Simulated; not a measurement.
Input and output of a self-consistent single point for CdO2 (P-3m1, 3 atoms in the cell) (unnamed code).

Level of theory: LDA (PW92), default PAW files made with PBE (plane waves; the unnamed code).

```
CELL_PARAMETERS angstrom
      3.47623     0.00000     0.00000
     -1.73812     3.01050     0.00000
      0.00000     0.00000     4.14808
ATOMIC_POSITIONS crystal
  Cd 0.00000 0.00000 0.00000
  O  0.66667 0.33333 0.75578
  O  0.33333 0.66667 0.24422
```

Reference input (self-consistent single point, DFT, LDA (PW92), plane waves, default PAW files made with PBE): kpoints.mp_grid.grid = 14 14 11; hamiltonian.xc = lda; hamiltonian.pseudopotentials = {kind: paw} (the program's default PAW files); scf.occupations.method = gaussian; scf.occupations.width = 0.0073 Ry. This run's input differs from it in these lines:

Unnamed-code input:
```diff
@@ -11,3 +11,3 @@
 kpoints:
-  mp_grid: { grid: [14, 14, 11] }
+  mp_grid: { grid: [6, 6, 5] }
 hamiltonian:
```

The program printed (abridged):

```
SCF iter   1: F=—  HF=-9222.787046 eV  |F-HF|=—  |Δ(HF+E_count)|=         —  Δρ=1.70e-2  dr2=9.08e-2  ethr=1.77e-3  ⟨swp⟩=5.4  Hψ=2295  notcnv=0
all-band conjugate gradients solve this SCF's bands
preconditioner: auto → LDOS
SCF iter   2: F=—  HF=-9222.764390 eV  |F-HF|=—  |Δ(HF+E_count)|=   2.27e-2  Δρ=1.09e-2  dr2=2.17e-2  ethr=2.84e-4  ⟨swp⟩=2.1  Hψ=1155  notcnv=0
   [... lines left out ...]
SCF iter   7: F=—  HF=-9222.757790 eV  |F-HF|=—  |Δ(HF+E_count)|=   5.21e-6  Δρ=5.06e-5  dr2=8.13e-7  ethr=1.19e-7  ⟨swp⟩=2.6  Hψ=780  notcnv=0
SCF iter   8: F=-9222.757790 eV  HF=-9222.757790 eV  |F-HF|=1.91e-8  |Δ(HF+E_count)|=   1.27e-7  Δρ=1.05e-5  dr2=3.52e-8  ethr=3.13e-10  ⟨swp⟩=2.6  Hψ=1993  notcnv=0
the search or the solves at the SCF's close seem to have found levels that the self-consistency loop had missed (the run counts 1) …
SCF 1 converged in 8 iterations: F = -9222.757790 eV  dr2 = 3.52e-8
Free energy (F): -9222.757790 eV
Internal energy: -9222.731344 eV  (E = F + TS)
E sigma→0 (E₀):  -9222.744567 eV
Entropy (-TS):   -0.026446 eV (-8.815 meV/atom)
Fermi energy:    5.943106 eV
--- Forces (eV/Å), atoms counted from 1 ---
  atom   1  Cd     0.00000000     0.00000000     0.00000000
  atom   2  O      0.00000000    -0.00000000     0.47448760
  atom   3  O     -0.00000000     0.00000000    -0.47448760
--- Stress (GPa, compression-positive) ---
      -16.165311      -0.000000      -0.000000
        0.000000     -16.165311      -0.000000
       -0.000000       0.000000     -12.525632
  P = ⅓ Tr σ = -14.9521 GPa (-149.521 kbar)
  The stress holds the Pulay correction. Without it, at fixed plane waves, as pw.x and ABINIT print it: P = -15.7193 GPa
```

The run converged in 8 iterations. Against the reference run the free energy hardly moves (within 1 meV/atom), the pressure moves little (-14.96 to -14.95 GPa) and the largest force goes from 0.493 to 0.474 eV/Å.

This layered cell without O–O bonds is a hypothetical form of CdO2, not the known pyrite-type cadmium peroxide, and it was run without spin polarisation. The starting cell comes from a database of computed structures (which also holds hypothetical and non-ambient phases and stackings), without a prior relaxation at this level. With a pressure of about -15 GPa the cell is away from its equilibrium volume at this level. The unnamed code's pressure includes its estimate of the finite-basis (Pulay) stress. Without the estimate this run gives -15.72 GPa. The run gives no clean gap (levels at the Fermi energy touch, overlap or are partly filled at this smearing), which alone does not show that the compound is a metal.
